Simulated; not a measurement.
Consider the following.

```
Ag
1.0
    0.00000     2.01567     2.01567
    2.07416    -0.05849     2.07416
    2.07416     2.07416    -0.05849
Ag
1
Direct
  0.00000   0.00000   0.00000
```

No spin polarisation.

Calculations: PBE, PAW, 420 eV (without spin-orbit coupling). Γ-centred 27×27×27 mesh, Fermi–Dirac width 0.1 eV.

Q: Estimate the space group.

A: Immm (No. 71).

Q: Estimate the band gap.

A: Zero.

Q: Estimate the stress (xx, yy, zz, yz, xz, xy; compression positive).

A: (0.0, 0.5, 0.5, 2.3, 0.0, 0.0) GPa.

The cells carry an imposed strain or load. Whether these cells are dynamically stable was not tested. The cell was made from Ag in the fcc (Cu type) structure (space group Fm-3m, No. 225) by this change: tensor shear ε_yz = −2.82 %.
